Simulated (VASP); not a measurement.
# BP: transverse stress against strain

BP (zinc blende, F-43m, 11.746 Å³/atom and stress up to 0.01 GPa in the relaxed cell, cube axes along x, y and z) under an equal strain ε along x and y, with z held. PBE in VASP (plane waves, PAW), 600 eV, 12×12×12 Γ-centred mesh, Gaussian smearing 0.05 eV; ions are relaxed, or left where forces stay under 0.02 eV/Å, within the symmetry of each cell. Stress is positive for a compressed cell.

Here s stands for strain and y for stress zz.

| strain (%) | stress zz (GPa) |
|---|---|
| -3.00 | ? |
| -1.50 | 2.37 |
| -1.00 | 1.54 |
| -0.50 | 0.75 |
| 0.00 | 0.00 |
| 0.50 | -0.71 |
| 1.00 | -1.39 |
| 1.50 | -2.03 |

Taking a straight line for y over the 7 complete rows: Means: s 0, y 0.076. About the means, the sum of products is -10.260 and the sum of squares of s is 7.0000; the slope is their ratio. Least squares gives y = 0.076 - 1.4657·s. Residuals (row less fit): 0.095, -0.002, -0.059, -0.076, -0.053, 0.000, 0.093; standard error 0.077 (degrees of freedom: 5). The slope gives the elastic constant 2C12 = 147 ± 3 GPa (± standard error of the fit, which holds the terms cut off).

**Question.** Predict the withheld y at s = -3.00 from the fit, and compare with the calculation.

**Answer.** y = 0.076 - 1.4657 × (-3.0) = 4.473 GPa. The calculation gives 5.12 GPa, 0.647 GPa above the prediction (9.0 % of the range of y in the table). The row lies outside the fitted rows, so this is an extrapolation. From the scatter of the fitted rows alone, a prediction at this place has a standard error of 0.120 GPa, so the miss is 5.4 times that.

A polynomial of degree 2 through the 12 other runs of the series gives 5.09 there, so most of the miss is curvature that the fit leaves out. Rows are the converged runs of the series near zero and its far end, less any whose ions stayed unrelaxed beside relaxed ones; series whose fitted rows scatter by over a few per cent of the range, as at a crossing or softening among them, aren't shown in this form. Most that stay on the fit to the last digits aren't either.
